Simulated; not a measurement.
P interstitial in chalcopyrite ZnGeP2 (start: void with 2Ge2Zn nearest; 64-site cell, 2×2×2 shifted sampling). The numbers are results of PBE, PAW (plane waves to 420 eV), not measurements. Total energies of the localised charge states, counted from that of charge +1, and their image corrections (point charge with alignment); the host's valence-band maximum lies at 7.041 eV on the cells' energy zero and its gap is 1.14 eV.

| charge | moment (μB) | E − E(first) (eV) | correction (eV) |
|---|---|---|---|
| +1 | not spin-polarised | 0.000 | 0.262 |
| 0 | 1.0 | 7.637 | 0.000 |
| −1 | not spin-polarised | 15.241 | -0.027 |

Q: Derive the transition levels above the valence-band maximum and say which of them are thermodynamic.

A: A level is the Fermi energy at which two charges have equal formation energy: ε(q/q′) = [E(q′) + corr(q′) − E(q) − corr(q)] / (q − q′) − E_VBM.
ε(+1/0) = [(7.637 + 0.000) − (0.000 + 0.262)] / 1 − 7.041 = 0.33 eV
ε(0/−1) = [(15.241 + -0.027) − (7.637 + 0.000)] / 1 − 7.041 = 0.54 eV
Thermodynamic levels at least 0.1 eV inside the gap: (+1/0) at 0.33 eV; (0/−1) at 0.54 eV. They hold to tenths of an eV in this cell. Charges with a result: +2, +1, 0, −1, −2. Others weren't obtained, and one of them could lie lower, also by skipping a charge. At charge +2 the carrier sat in host band states, shallow at most. At charge −2 the carrier sat in host band states, shallow at most. The geometries come from one start. Flagged in the runs: a host whose relaxation on this sampling wasn't shown to rest, a strain field that reaches the edge of the cell.
